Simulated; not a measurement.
System: Si2N2O (Cmc2₁, No. 36). Method: PBE-D3(BJ) (PAW).

Run with plane-wave cutoff 500 eV, scalar-relativistic PAW data made under PBE.

Computed at the level's own relaxed cell.

Give the computed volume per atom.


- volume per atom: 11.89 Å³/atom

Computed values are for the static lattice.

The result took about 5 core-minutes (a rough figure).
